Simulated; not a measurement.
## MoSi2 under a change: Si → Pb

Base system: MoSi2 (space group I4/mmm, No. 139; a = 3.190 Å, c = 7.821 Å).

The change: Pb takes the place of Si on all its sites; the structure is relaxed again.

Calculations: PBEsol (PAW; 420 eV plane waves; no spin-orbit coupling). Settings: 18×18×18 k-points, 0.05 eV Fermi–Dirac smearing, for the changed cell.

| quantity | base | changed | shift |
|---|---|---|---|
| volume per atom | 13.27 Å³ | 21.52 Å³ | +8.256 Å³ |
| density | 6.35 g/cm³ | 13.13 g/cm³ | +6.78 g/cm³ |
| lattice parameter a | 3.190 Å | 3.638 Å | +0.448 Å |
| c/a ratio | 2.451 | 2.682 | +0.231 |
| space group | I4/mmm (No. 139) | I4/mmm (No. 139) | – |
| band gap | zero | zero | – |

Final structure:

```
CELL_PARAMETERS angstrom
     -1.81889     1.81889     4.87889
      1.81889    -1.81889     4.87889
      1.81889     1.81889    -4.87889
ATOMIC_POSITIONS crystal
  Mo 0.00000 0.00000 0.00000
  Pb 0.34590 0.34590 0.00000
  Pb 0.65410 0.65410 0.00000
```

No phonon test of stability was made. As relaxed here, MoPb2 is a hypothetical phase, not in the database extracts checked. The final runs are not spin-polarised. MoPb2 has a high density of states at the Fermi level and may be magnetic at this level.
